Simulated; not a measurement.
Start from BaS in the rock salt structure (space group Fm-3m, No. 225).

```yaml
crystal:
  lattice:
    - [0.00000, 3.16573, 3.16573]
    - [3.16573, 0.00000, 3.16573]
    - [3.16573, 3.16573, 0.00000]
  atoms:
    - { symbol: Ba, position: [0.00000, 0.00000, 0.00000] }
    - { symbol: S, position: [0.50000, 0.50000, 0.50000] }
```

Cartesian axes are those of the cell as printed.

Calculations: PBEsol (plane waves to 420 eV, PAW, scalar-relativistic without spin-orbit coupling).

Strains are applied to the cell and any free atomic positions relax; under biaxial strain the out-of-plane vector relaxes too.

One change was made to it. Results:

The shortest interatomic distance goes up by 0.0137 Å (3.166 Å → 3.179 Å); the pressure (mean of the normal stresses, compression positive) shrinks by 0.583 GPa to -0.58 GPa; the band gap drops by 0.02 eV, from 2.04 eV to 2.02 eV.

Problem. Which of these changes matches the shifts?
A) biaxial strain +1.25 %, plane normal [111], relaxed out of plane
B) biaxial strain +2.08 %, plane normal [111], relaxed out of plane
C) biaxial strain −2.50 %, plane normal [111], relaxed out of plane

Solution. A, biaxial strain +1.25 %, plane normal [111], relaxed out of plane. For comparison, the pressure in the other runs: biaxial strain −2.50 %, plane normal [111], relaxed out of plane gives 1.27 GPa; biaxial strain +2.08 %, plane normal [111], relaxed out of plane gives -0.95 GPa.

No phonon test of stability was made.

The program is a code for electronic structure.
